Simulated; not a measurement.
Starting geometry of a relaxation of a model of amorphous Si48Ge24, as a machine-learned potential (CHGNet) and a short ab initio anneal left it, thermal displacements included (the thermostat lags, so the frame can be far hotter than the set 300 K). It is a model cell: composition and starting density were chosen by hand, and all elements were melted together.

```
GeSi2
1.0
   11.73665     0.00000     0.00000
    0.00000    11.73665     0.00000
    0.00000     0.00000    11.73665
Si Ge
48 24
Direct
  0.27611   0.61878   0.60243
  0.15351   0.27702   0.28387
  0.36736   0.05020   0.10292
  0.45844   0.56202   0.24920
  0.89727   0.02581   0.24081
  0.23727   0.34970   0.98181
  0.02875   0.41849   0.62073
  0.29293   0.75952   0.94496
  0.70730   0.44541   0.78992
  0.34926   0.39605   0.81306
  0.92979   0.19862   0.78248
  0.37804   0.09183   0.77659
  0.98390   0.72803   0.97332
  0.72702   0.25022   0.53386
  0.22079   0.54455   0.41288
  0.63818   0.78728   0.99880
  0.99937   0.17839   0.36399
  0.72757   0.73502   0.70328
  0.24012   0.94452   0.99183
  0.72696   0.61987   0.28959
  0.59084   0.48873   0.40749
  0.90578   0.52805   0.35142
  0.09782   0.46903   0.24370
  0.68916   0.83512   0.53344
  0.18443   0.50435   0.74318
  0.76632   0.81088   0.33058
  0.18860   0.05740   0.82623
  0.32970   0.90457   0.45776
  0.68584   0.03415   0.60103
  0.81832   0.28105   0.36611
  0.01976   0.57457   0.49851
  0.49030   0.81427   0.51982
  0.59231   0.61152   0.75189
  0.28551   0.69736   0.14014
  0.18110   0.53678   0.06552
  0.11565   0.25953   0.53946
  0.30391   0.23046   0.14512
  0.83748   0.35146   0.66377
  0.05688   0.88820   0.08014
  0.01947   0.07107   0.63220
  0.14346   0.61892   0.89389
  0.78870   0.19816   0.94529
  0.76111   0.45298   0.48259
  0.52190   0.63914   0.07008
  0.50094   0.60436   0.57867
  0.64275   0.89491   0.18639
  0.49392   0.11582   0.93477
  0.95941   0.07834   0.05606
  0.33384   0.71449   0.35529
  0.42226   0.89832   0.70654
  0.09592   0.22228   0.92387
  0.87572   0.00224   0.47932
  0.84143   0.42550   0.94100
  0.46408   0.20030   0.33041
  0.74509   0.04937   0.79526
  0.93927   0.63657   0.16749
  0.57673   0.92875   0.86298
  0.70451   0.09804   0.15585
  0.65292   0.30262   0.22378
  0.29700   0.32554   0.43522
  0.36798   0.27474   0.65250
  0.47004   0.36697   0.13285
  0.98534   0.85243   0.35148
  0.95190   0.32249   0.16050
  0.43746   0.60220   0.88427
  0.69967   0.49765   0.10368
  0.46156   0.98987   0.26661
  0.53264   0.31344   0.50428
  0.83546   0.81933   0.85316
  0.05814   0.89471   0.73874
  0.54825   0.32808   0.92871
  0.20934   0.81979   0.62383
```

These are PBE, scalar-relativistic without spin-orbit coupling (plane waves to 420 eV, PAW) values and carry that method's errors. Sampling: one k-point at (1/4, 1/4, 1/4); Fermi-Dirac width 0.05 eV; no spin polarisation. The cell may change its volume and shape.

Neighbours within Si-Si 2.70 Å, Si-Ge 2.80 Å, Ge-Ge 2.85 Å count as bonded.

Problem. What does the relaxation do?

Solution. The energy falls by 202 meV/atom in 42 steps, and the largest force component goes from 2.02 to 0.015 eV/Å. Self-consistency was reached. The volume changes by -4.2 %, to 1548.3 Å³ (the energy change holds a step of up to some meV/atom where a fresh plane-wave basis is taken at the new cell). Stress components of up to 0.1 GPa stay. Mean coordination at one set of cut-offs (metal atoms count anions alone where O, N, F or Cl are present): Si 3.94 to 4.15, Ge 3.46 to 4.12. A later run seeded with moments lost them.

Problem. Which 6 atoms move most, and how (Å, apart from the cell's own change and a common shift)?

Solution. 
```json
[
 {"atom": "Ge63", "dx": "-1.08", "dy": "0.93", "dz": "-0.98"},
 {"atom": "Si5", "dx": "-0.39", "dy": "1.50", "dz": "-0.50"},
 {"atom": "Si29", "dx": "1.32", "dy": "-0.40", "dz": "-0.24"},
 {"atom": "Si9", "dx": "-0.89", "dy": "-0.78", "dz": "0.39"},
 {"atom": "Ge52", "dx": "1.19", "dy": "-0.22", "dz": "-0.17"},
 {"atom": "Si11", "dx": "0.28", "dy": "1.10", "dz": "-0.38"}
]
```
